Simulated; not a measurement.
Cell and atoms of amorphous Ge$_{22}$O$_{40}$:

```xyz
62
Lattice="9.9910 0.0000 0.0000 0.0000 9.9910 0.0000 0.0000 0.0000 9.9910" Properties=species:S:1:pos:R:3 pbc="T T T"
Ge     8.8859     1.3954     2.4105
Ge     2.2316     6.8277     7.8347
Ge     6.5783     8.6505     6.2709
Ge     8.1785     4.0642     8.3753
Ge     2.0394     9.1296     5.3486
Ge     1.0572     0.0645     7.8303
Ge     0.6215     4.4918     6.2641
Ge     0.0655     5.9191     0.3594
Ge     5.9868     2.6869     8.7478
Ge     4.6661     6.5814     4.9145
Ge     9.0938     9.0326     4.5848
Ge     4.8269     7.3329     1.8264
Ge     9.6973     9.0231     0.4650
Ge     5.8981     2.4213     1.9246
Ge     0.7973     3.9051     2.9023
Ge     4.6134     9.9326     3.8838
Ge     3.5584     4.4992     1.5189
Ge     2.8356     0.2292     0.7751
Ge     4.8293     7.9618     8.9256
Ge     2.8052     2.8507     8.4434
Ge     7.5993     6.2701     3.9319
Ge     3.6478     3.2197     4.8023
O      2.8544     3.8250     0.0309
O      1.2643     9.2902     1.2043
O      7.6839     2.3126     8.1943
O      8.9462     4.7151     6.9121
O      2.1158     8.5870     7.2105
O      7.5874     2.6138     2.3801
O      1.9867     1.1953     8.8649
O      4.4978     2.4575     7.8002
O      4.1588     4.9483     5.1793
O      9.6873     9.3833     8.7001
O      0.3615     2.3644     2.1297
O      5.6348     1.8009     0.2849
O      9.0365     7.3629     0.5775
O      5.9416     8.9119     7.8954
O      4.0183     6.6703     7.9367
O      8.3327     8.8438     6.2076
O      0.2242     4.0911     4.5589
O      0.7409     8.3268     4.4396
O      8.9338     0.7104     4.0395
O      1.8076     3.3242     6.9399
O      6.2351     6.9230     5.7768
O      5.6273     6.6253     3.3059
O      4.5731     9.0170     2.3453
O      2.6232     3.8154     2.9889
O      8.0998     7.9548     3.5677
O      1.4471     6.4798     9.3648
O      5.9259     9.7818     5.0648
O      5.7736     7.3086     0.3295
O      0.5010     5.4129     2.0183
O      8.5223     0.1641     1.1927
O      3.6041     7.9823     4.8905
O      3.4038     6.2804     1.6929
O      3.0346     0.4177     4.5562
O      1.4791     6.0659     6.4225
O      0.9091     0.4623     6.1276
O      6.4611     4.4569     8.8185
O      9.2776     4.4512     9.7207
O      3.4911     8.8334     9.6298
O      4.9817     1.5932     3.2052
O      5.2367     4.0755     1.9738
```

The numbers are results of PBE, scalar-relativistic without spin-orbit coupling (plane waves to 420 eV, PAW), not measurements. The usual formal charges leave 8 electrons over, so the level spacing at the Fermi energy parts defect or band states and needn't be the band gap.

It comes from a melt-quench run on a machine-learned potential (CHGNet), relaxed afterwards by DFT. O atoms were pushed apart under 1.9 Å during the dynamics, to hinder bonds among them. The hot cell started wider than the set density and was brought back towards it in steps. It is the lowest in DFT energy of 2 quenches. It is a model cell: composition and starting density were chosen by hand, and all elements were melted together. No dispersion term was used. Its density started from a set value of 3.98 and ended at 3.73 g/cm³. The simulated quench (nominally 170 K/ps over its main leg) is rapid and tends to freeze in more defects than a deposited or slowly cooled glass has. One small periodic cell is one sample of the glass; other quenches scatter about these values. The volume was free in the relaxation, at fixed shape. Stress components on the final sampling reach 0.5 GPa. On a 2×2×2 Γ-centred mesh force components of up to 0.44 eV/Å stay, since the relaxation ran on the zone centre alone.

Bonds are counted up to Ge-Ge 2.81 Å, Ge-O 2.48 Å, O-O 1.58 Å. Two cations that share two anions don't count as bonded, nor two that share one unless they lie closer than Ge-Ge 2.57 Å.

Q: Give the coordination numbers, mean bond lengths and angles.

A: 
```yaml
Mean coordination of Ge by anions: 3.91 (1 with 2, 2 with 3, 17 with 4, 2 with 5)
Mean coordination of O: 2.15 (34 with 2, 6 with 3)
Mean Ge-O bond: 1.831 Å (spread 0.123 Å, 86 counted)
Bond angle at Ge: mean 107.7°, spread 12.8°
Bond angle at O: mean 124.8°, spread 17.0°
```

Q: Which atoms depart from the most common coordination of their element?

A: Ge5 has 5 (O40 1.78 Å, O55 1.80 Å, O57 1.91 Å, O27 1.94 Å, O53 1.99 Å); Ge16 has 5 (O49 1.77 Å, O55 1.78 Å, O45 1.79 Å, O61 1.82 Å, O53 2.42 Å); Ge18 has 3 (O24 1.88 Å, O60 1.91 Å, O29 2.30 Å); Ge21 has 3 (O47 1.79 Å, O44 2.10 Å, O43 2.39 Å); Ge22 has 2 (O31 1.84 Å, O46 2.17 Å); O27 has 3 (Ge2 1.87 Å, Ge6 1.91 Å, Ge5 1.94 Å); O29 has 3 (Ge6 1.79 Å, Ge20 1.89 Å, Ge18 2.30 Å); O43 has 3 (Ge10 1.82 Å, Ge3 1.83 Å, Ge21 2.39 Å); O44 has 3 (Ge12 1.82 Å, Ge10 1.87 Å, Ge21 2.10 Å); O46 has 3 (Ge15 1.83 Å, Ge17 1.87 Å, Ge22 2.17 Å); O53 has 3 (Ge10 1.76 Å, Ge5 1.99 Å, Ge16 2.42 Å).

Q: List the pairs of like atoms that count as bonded by the rules above.

A: There are none by these rules.

Q: What Bader charges do the atoms carry, from a run on the zone centre alone?

A: Means (range): Ge +2.19 e (+1.35 to +2.39), O -1.20 e (-1.25 to -1.15).
| atom | charge (e) |
|---|---|
| Ge1 | +2.38 |
| Ge2 | +2.31 |
| Ge3 | +2.37 |
| Ge4 | +2.28 |
| Ge5 | +2.35 |
| Ge6 | +2.28 |
| Ge7 | +2.28 |
| Ge8 | +2.37 |
| Ge9 | +2.26 |
| Ge10 | +2.32 |
| Ge11 | +2.37 |
| Ge12 | +2.35 |
| Ge13 | +2.37 |
| Ge14 | +2.37 |
| Ge15 | +2.34 |
| Ge16 | +2.39 |
| Ge17 | +2.25 |
| Ge18 | +1.36 |
| Ge19 | +2.35 |
| Ge20 | +2.06 |
| Ge21 | +1.35 |
| Ge22 | +1.38 |
| O23 | -1.21 |
| O24 | -1.23 |
| O25 | -1.15 |
| O26 | -1.21 |
| O27 | -1.22 |
| O28 | -1.21 |
| O29 | -1.22 |
| O30 | -1.19 |
| O31 | -1.21 |
| O32 | -1.18 |
| O33 | -1.20 |
| O34 | -1.21 |
| O35 | -1.18 |
| O36 | -1.20 |
| O37 | -1.18 |
| O38 | -1.18 |
| O39 | -1.24 |
| O40 | -1.16 |
| O41 | -1.20 |
| O42 | -1.21 |
| O43 | -1.20 |
| O44 | -1.24 |
| O45 | -1.22 |
| O46 | -1.24 |
| O47 | -1.22 |
| O48 | -1.24 |
| O49 | -1.22 |
| O50 | -1.16 |
| O51 | -1.21 |
| O52 | -1.20 |
| O53 | -1.23 |
| O54 | -1.18 |
| O55 | -1.16 |
| O56 | -1.21 |
| O57 | -1.16 |
| O58 | -1.16 |
| O59 | -1.22 |
| O60 | -1.25 |
| O61 | -1.24 |
| O62 | -1.22 |
